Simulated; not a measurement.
**TiO2, response to strain**

Start from TiO$_{2}$ in the rutile structure (space group P4_2/mnm, No. 136; a = 4.643 Å, c = 2.964 Å). Axes: x, y, z lie along a, b, c of the conventional cell.

Strains are applied to the cell and any free atomic positions relax.

Method: PBE/PAW, scalar-relativistic without spin-orbit coupling.

Notes on the quantities. pressure: mean of the normal stresses, compression positive; energy relative to the base: free energy F.

```tsv
change	electron mass	shortest interatomic distance	pressure	energy relative to the base
base	0.58 mₑ along c, 1.2 mₑ across (at Γ)	1.958 Å	0.00 GPa	0 meV/atom
tensor shear ε_xz = +0.33 %	0.58 mₑ along z, 1.2 mₑ across (at Γ)	1.956 Å	0.01 GPa	+0.2 meV/atom
tensor shear ε_xz = +1.00 %	0.57 mₑ along z, 1.2 mₑ across (at Γ)	1.951 Å	0.03 GPa	+1.5 meV/atom
tensor shear ε_xz = +1.33 %	0.57 mₑ along z, 1.2 mₑ across (at Γ)	1.948 Å	0.06 GPa	+2.7 meV/atom
tensor shear ε_xz = +2.00 %	0.57 mₑ along z, 1.1 mₑ across (at Γ)	1.944 Å	0.12 GPa	+6.1 meV/atom
tensor shear ε_xz = +0.67 %	0.58 mₑ along z, 1.2 mₑ across (at Γ)	?	0.02 GPa	?
tensor shear ε_xz = +1.67 %	0.57 mₑ along z, 1.1 mₑ across (at Γ)	1.946 Å	0.09 GPa	+4.3 meV/atom
```

Q: Some entries are withheld; estimate them.

A: 
- tensor shear ε_xz = +0.67 %, shortest interatomic distance: 1.953 Å
- tensor shear ε_xz = +0.67 %, energy relative to the base: +0.7 meV/atom

The levels and masses belong to the bands next to the band gap. Masses are band curvatures over ±0.01 Å⁻¹ around the edge. Stability against distortions was not tested. All final runs are without spin polarisation.
